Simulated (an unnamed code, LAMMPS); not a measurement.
Crystalline Si, 1000 atoms, one frame of classical dynamics at 300 K, cell scaled from the potential's lattice parameter to the PBE one and held. Cell 27.35 × 27.35 × 27.35 Å, Si1000, 1000 atoms. Prepared with modified Tersoff potential of Kumagai et al. (Si.tersoff.mod) run with LAMMPS: 30 ps at 300 K at fixed volume, last frame. The 60 atoms nearest one atom, with forces from the unnamed code with PBE, support functions at accuracy medium on the grid of 420 eV on the whole cell:

```csv
x (Å),y,z,Fx (eV/Å),Fy,Fz
0.000,0.000,0.000,-0.47,-0.34,-0.06
1.388,1.391,1.353,-0.16,-0.66,-0.64
1.313,-1.354,-1.477,0.22,-0.43,0.96
-1.428,1.243,-1.484,0.33,0.55,0.49
-1.431,-1.360,1.446,-0.44,-0.09,-0.77
0.012,2.659,2.682,-0.42,0.82,0.06
2.740,2.624,-0.066,0.40,1.10,-0.35
2.782,-0.002,2.587,-0.07,-0.68,0.35
-2.706,2.731,-0.087,0.44,-0.38,0.04
0.001,2.701,-2.738,-0.52,0.02,-0.21
2.664,0.023,-2.796,-0.06,-0.27,-0.26
-0.031,-2.760,-2.771,-0.85,0.11,-0.25
-0.102,-2.827,2.713,0.83,0.58,-0.03
2.652,-2.886,-0.101,-0.30,0.65,0.16
-2.815,-2.824,-0.007,-0.04,1.20,0.26
-2.824,-0.072,-2.859,0.00,0.55,0.26
-2.948,0.003,2.793,0.97,0.01,-1.35
-1.405,1.304,3.961,-0.40,0.12,0.96
1.377,-1.371,4.006,-0.11,-0.48,-0.39
4.092,-1.436,1.165,-0.43,-0.24,0.41
-4.101,1.414,1.247,0.20,-0.91,0.00
-1.392,4.080,1.357,0.50,-0.02,-0.63
1.233,1.284,-4.161,-0.06,0.16,0.06
1.354,4.102,-1.402,0.46,-0.32,-0.20
-4.126,-1.363,-1.435,-0.32,-0.82,0.39
-1.531,-4.100,-1.429,1.30,0.18,0.23
4.119,1.359,-1.546,-0.72,-0.63,1.20
1.246,-4.248,1.336,0.42,0.64,0.02
-1.476,-1.390,-4.177,0.53,-0.55,-0.08
-0.085,-0.101,5.333,0.33,0.45,0.03
5.446,-0.058,-0.149,0.12,0.48,0.15
-5.459,-0.013,-0.039,-0.51,0.00,-0.13
-0.007,5.491,-0.093,-0.23,-0.34,0.60
-0.154,-5.493,-0.032,0.07,-0.61,-0.74
-0.154,-0.025,-5.560,0.50,-0.24,0.21
1.422,4.040,4.002,-0.45,0.09,0.02
3.915,-1.423,-4.147,1.04,-0.30,0.02
4.106,1.338,3.998,0.10,-0.12,-0.03
-4.020,4.073,-1.438,-0.72,-0.02,-0.38
-1.478,-4.088,4.082,0.00,-0.75,0.03
4.189,4.083,1.239,-0.92,-0.64,0.57
-1.374,4.114,-4.122,0.28,-0.63,-0.18
1.298,-4.184,-4.092,0.24,-0.34,-0.44
-4.260,-1.470,3.958,-0.13,-0.24,0.89
4.109,-4.193,-1.391,-0.02,-0.22,0.03
-4.173,1.349,-4.196,0.78,-0.33,-0.22
-4.158,-4.206,1.364,-0.33,0.79,-0.71
2.694,2.631,5.367,0.38,0.51,0.07
2.742,5.416,2.606,0.16,-0.07,0.01
-5.529,2.591,2.567,-0.03,0.57,0.88
2.690,-2.792,5.394,-0.07,0.16,-0.50
-2.801,2.662,5.414,0.82,0.73,-0.43
2.523,2.597,-5.589,1.04,0.38,-0.09
5.471,-2.817,2.546,-0.27,0.51,0.40
-2.797,5.438,2.640,-0.20,-0.36,0.51
-2.692,5.436,-2.772,-0.18,0.62,0.06
5.430,2.675,-2.808,0.06,0.60,-1.31
-2.819,-5.380,-2.814,-0.12,-1.04,-0.30
5.517,2.716,2.679,-0.69,0.17,-0.04
-2.863,-2.757,5.413,-0.23,-0.31,0.19
```
